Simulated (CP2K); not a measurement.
## Several settings converged on the (001) slab of SnS2 (cut from a parent of space group no. 164; 3 atoms in the cell)

```yaml
crystal:
  lattice:
    - [3.63175, 0.00000, 0.00000]
    - [-1.81587, 3.14519, 0.00000]
    - [0.00000, 0.00000, 16.93521]
  atoms:
    - { symbol: Sn, position: [0.00000, 0.00000, 0.50000] }
    - { symbol: S, position: [0.33333, 0.66667, 0.58666] }
    - { symbol: S, position: [0.66667, 0.33333, 0.41334] }
```

Base method: PBE, GPW, DZVP-MOLOPT-SR-GTH basis, GTH-PBE potentials (GTH_POTENTIALS) (CP2K).

Base settings: CUTOFF = 400 Ry; REL_CUTOFF = 40 Ry; SMEAR/METHOD = FERMI_DIRAC; ELECTRONIC_TEMPERATURE = 580.23 K; KPOINTS/SCHEME = MONKHORST-PACK 4 4 1; GAMMA_CENTERED = T; XC_FUNCTIONAL = PBE; Sn/BASIS_SET = DZVP-MOLOPT-SR-GTH-q4; Sn/POTENTIAL = GTH-PBE-q4; S/BASIS_SET = DZVP-MOLOPT-SR-GTH-q6.

**The vacuum**

The mesh stays at the base's, so the ladder's end is converged at best in this setting alone.

Only quantities that move along the ladder and can be compared are tabulated; forces are left out, as grid noise moves with the cell.

```csv
vacuum between outermost atoms (Å),free energy less the last step's (meV/atom),gap on the mesh (eV)
3.0,-36.63,1.651
4.0,-6.29,1.732
5.0,0.69,1.706
6.0,0.54,1.697
7.0,0.08,1.695
8.0,0.01,1.695
10.0,-0.01,1.695
12.0,-0.01,1.695
14.0,-0.01,1.695
17.0,-0.01,1.695
20.0,0.00,1.695
25.0,0.00,1.695
30.0,0.00,1.695
```

Smallest vacuum between outermost atoms (Å) that holds the free energy within 2 meV/atom of the last step, with all finer ones: 5.0; the step before is off by 6.3 meV/atom.

Smallest vacuum between outermost atoms (Å) that holds the gap on the mesh within 0.02 eV of the last step, with all finer ones: 5.0; the step before is off by 0.037 eV.

**The k-point mesh**

Moved along: GAMMA_CENTERED.

Only quantities that move along the ladder and can be compared are tabulated.

```csv
KPOINTS/SCHEME,free energy less the last step's (meV/atom),largest difference of a force vector from the last step's (eV/Å),gap on the mesh (eV)
MONKHORST-PACK 2 2 1,597.60,0.340,1.681
MONKHORST-PACK 3 3 1,118.45,0.157,2.286
MONKHORST-PACK 4 4 1,27.35,0.045,1.695
MONKHORST-PACK 5 5 1,7.43,0.019,1.849
MONKHORST-PACK 6 6 1,2.23,0.007,1.627
MONKHORST-PACK 7 7 1,0.71,0.003,1.727
MONKHORST-PACK 8 8 1,0.24,0.001,1.626
MONKHORST-PACK 9 9 1,0.09,0.000,1.696
MONKHORST-PACK 10 10 1,0.03,0.000,1.642
MONKHORST-PACK 12 12 1,0.00,0.000,1.629
MONKHORST-PACK 14 14 1,0.00,0.000,1.623
MONKHORST-PACK 17 17 1,0.00,0.000,1.647
MONKHORST-PACK 20 20 1,0.00,0.000,1.624
```

Coarsest KPOINTS/SCHEME that holds the forces within 0.01 eV/Å of the last step, with all finer ones: MONKHORST-PACK 6 6 1; the step before is off by 0.019 eV/Å.

Coarsest KPOINTS/SCHEME that holds the free energy within 2 meV/atom of the last step, with all finer ones: MONKHORST-PACK 7 7 1; the step before is off by 2.2 meV/atom.

The gap on the mesh jumps up and down from mesh to mesh; it is no smooth measure of convergence.

**The depth of the slab**

The bulk cell stands at 6.1 GPa at this level, so the slab is strained in the plane.

The mesh stays at the base's, so the ladder's end is converged at best in this setting alone.

Only quantities that move along the ladder and can be compared are tabulated; forces are left out, as grid noise moves with the cell.

| atoms | gap on the mesh (eV) |
|---|---|
| 3 | 1.695 |
| 6 | 1.618 |
| 9 | 1.611 |
| 12 | 1.556 |
| 15 | 1.490 |

Smallest size that holds the gap on the mesh within 0.1 eV: not settled: the last two steps still differ by 0.066 eV, over half the tolerance, so the ladder does not show it. In a stack of weakly bound, nonpolar layers the gap should level off in the end, yet here its steps grow again past 9 atoms. A band edge that moves to another k-point as the layers couple can do this, and so can a numerical fault; the gaps alone do not tell which.

On the base run: the starting cell has typed, rounded lattice constants, without a prior relaxation at this level. The slab is cut from that crystal, and its faces are unrelaxed. Its lattice was rescaled by up to half a per cent. Spin polarisation is off, though cut faces can carry moments; a gap of a slab can lie between surface states. Values carry the incompleteness of an atom-centred basis. Another mesh or the band path of this cell gives a smaller gap, so this value is not converged in the mesh.
